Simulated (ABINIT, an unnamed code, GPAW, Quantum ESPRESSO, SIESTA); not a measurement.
## Code comparison for Nb (Im-3m, 1 atom in the cell)

Self-consistent single point.

```yaml
crystal:
  lattice:
    - [-1.65881, 1.65881, 1.65881]
    - [1.65881, -1.65881, 1.65881]
    - [1.65881, 1.65881, -1.65881]
  atoms:
    - { symbol: Nb, position: [0.00000, 0.00000, 0.00000] }
```

Shared settings, as the unnamed code writes them: kpoints.mp_grid.grid = 9 9 9; scf.occupations.method = gaussian; scf.occupations.width = 0.1 eV. Potentials and cutoffs stand in the table.

```
code                                                                                                                                      model  pressure (GPa)       cutoff
----------------  -----------------------------------------------------------------------------------------------------------------------------  --------------  -----------
unnamed                                                                                                         PBEsol, PAW files made with PBE           -7.37      default
ABINIT                                                                                       PBEsol, PAW (JTH v2.0 PBE PAW, files made for PBE)           -7.77        40 Ry
SIESTA            GGA PBEsol, numerical atomic orbitals DZP, PseudoDojo PBEsol standard norm-conserving potentials (rewritten from UPF to PSML)           -9.10  grid 400 Ry
Quantum ESPRESSO                                                                           PBEsol, SSSP 1.1.2 efficiency (PBE) pseudopotentials           -7.61        50 Ry
GPAW                                                                                      PBEsol, GPAW PAW datasets PBEsol (made by gpaw-setup)           -8.05       550 eV
```

On the unnamed code's run: spin polarisation is off.

The spread over the programs that give each value: pressure within 1.73 GPa.

SIESTA uses small atom-centred bases, whose incompleteness enters pressures, forces and empty levels differently from a plane-wave cutoff. The unnamed code's pressure is given at a fixed set of plane waves, as the other plane-wave codes print theirs. In the pressure, SIESTA (by 1.40) lies more than 1 GPa from the median of the plane-wave programs.

The starting cell comes from a database of computed structures (which also holds hypothetical and non-ambient phases and stackings), without a prior relaxation at this level.

Left out of this page: Elk and FLEUR (not drawn, or without a comparable value).

Keys are those of the unnamed code.
